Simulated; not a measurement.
**Carrier properties of BAs under load (space group I-4m2)**

Given:

```xyz
2
Lattice="0.0000 2.4094 2.3708 2.4094 0.0000 2.3708 2.4094 2.4094 0.0000" Properties=species:S:1:pos:R:3 pbc="T T T"
B      0.0000     0.0000     0.0000
As     1.2047     1.2047     1.1854
```

Method: PBE with spin-orbit coupling, rigid bands (plane waves, PAW). Condition of this run: biaxial stress in (001) of -3.2 GPa (compression positive) (the target of the relaxation). Geometry: cell and atoms relaxed with PBEsol, then loaded as said.

| Property | Result |
|---|---|
| band gap | 0.92 eV |
| electron conductivity mass (300 K, dilute) | 0.23 (x), 0.23 (y), 1.09 (z) mₑ |
| hole conductivity mass (300 K, dilute) | 0.31 (x), 0.31 (y), 0.34 (z) mₑ |
| effective density of states N_c (300 K) | 1.2e19 cm⁻³ |
| effective density of states N_v (300 K) | 4.0e18 cm⁻³ |
| density-of-states mass, electrons | 0.61 mₑ |
| density-of-states mass, holes | 0.29 mₑ |
| Seebeck coefficient, n-type 1e19 cm⁻³, 300 K | -235 μV/K |
| Seebeck coefficient, p-type 1e19 cm⁻³, 300 K | 191 μV/K |
| best p-type power factor at 300 K for τ = 10 fs (best axis; densities from 1e16 to 1e21 cm⁻³ tried, whether or not they can be reached) | 8.3 μW/(cm·K²) at 3e20 cm⁻³ |

Rigid bands; masses and Seebeck coefficients take one relaxation time τ for all states and one kind of carrier; polarons and phonon drag are left out. Geometry: cell and atoms relaxed with PBEsol.
